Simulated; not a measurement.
A computed series for AlNi3: pressure series

Take AlNi$_{3}$ in the Cu3Au type structure (space group Pm-3m, No. 221; a = 3.5261 Å; ferromagnetic) as the base.

Cell and atoms are relaxed at each pressure.

Calculations: r2SCAN (PAW, no SOC).

Notes on the quantities. enthalpy: H = E + PV relative to the base's energy.

| change | lattice parameter a | largest site moment | enthalpy |
|---|---|---|---|
| base | 3.526 Å | 0.36 μB | – |
| pressure −2 GPa | 3.538 Å | 0.36 μB | -0.14 eV/atom |
| pressure −1 GPa | 3.532 Å | 0.36 μB | -0.07 eV/atom |
| pressure 3 GPa | 3.509 Å | 0.35 μB | +0.20 eV/atom |
| pressure 7 GPa | 3.489 Å | 0.35 μB | +0.47 eV/atom |
| pressure 15 GPa | 3.452 Å | 0.34 μB | +0.99 eV/atom |
| pressure 30 GPa | 3.394 Å | 0.33 μB | +1.93 eV/atom |
| pressure 50 GPa | 3.334 Å | 0.31 μB | +3.12 eV/atom |
| pressure 75 GPa | 3.273 Å | 0.30 μB | +4.52 eV/atom |
| pressure 100 GPa | 3.224 Å | 0.29 μB | +5.86 eV/atom |

Other magnetic orders, which the real material may have, were not ruled out. Load acts through the strain it causes; cell and atoms are relaxed under it. Whether these cells are dynamically stable was not tested. No other phases were tried under pressure.
